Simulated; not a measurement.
wurtzite ZnS, (11-20) cell, strained to GaAs (ZnS held in this type, which need not be the stable form; held in plane at the lattice of GaAs): strain +5.30 and +5.84 % in plane, -3.34 % along the normal after relaxing.

```xyz
8
Lattice="7.0127 0.0000 0.0000 0.0000 6.6741 0.0000 0.0000 0.0000 3.7167" Properties=species:S:1:pos:R:3 pbc="T T T"
Zn     0.0019     0.0207     0.0000
S     -0.0602     2.4888     0.0000
Zn     4.6732     3.3578     0.0000
S      4.7354     5.8258     0.0000
Zn     3.5083     0.0207     1.8583
S      3.4461     2.4888     1.8583
Zn     1.1669     3.3578     1.8583
S      1.2290     5.8258     1.8583
```

Levels used, each named beside its values: PBE (plane waves to 420 eV, PAW); r2SCAN (plane waves to 500 eV, PAW); HSE06 (plane waves to 420 eV, PAW). Geometries and values that name no level are of the first. Spin–orbit coupling is left out; PBE gaps are too small against experiment. Its k-point mesh 5×5×8, Fermi–Dirac width 0.01 eV. HSE06 ran on meshes of its own (3×3×5); its edges and gaps are taken over the mesh and over extra points off it, mostly where PBE has its edges.

All levels ran on one geometry.

| level | mesh | gap (eV) | valence edge over the mean potential (eV) | conduction edge (eV) |
|---|---|---|---|---|
| PBE | 5×5×8 | 1.37 | 1.80 | 3.17 |
| r2SCAN | 5×5×8 | 1.88 | 1.53 | 3.42 |
| HSE06 | 3×3×5 | (withheld) | (withheld) | (withheld) |

Question: Complete the blanks.

Answer: 
- HSE06, gap (eV): 2.52
- HSE06, valence edge over the mean potential (eV): 1.11
- HSE06, conduction edge (eV): 3.63
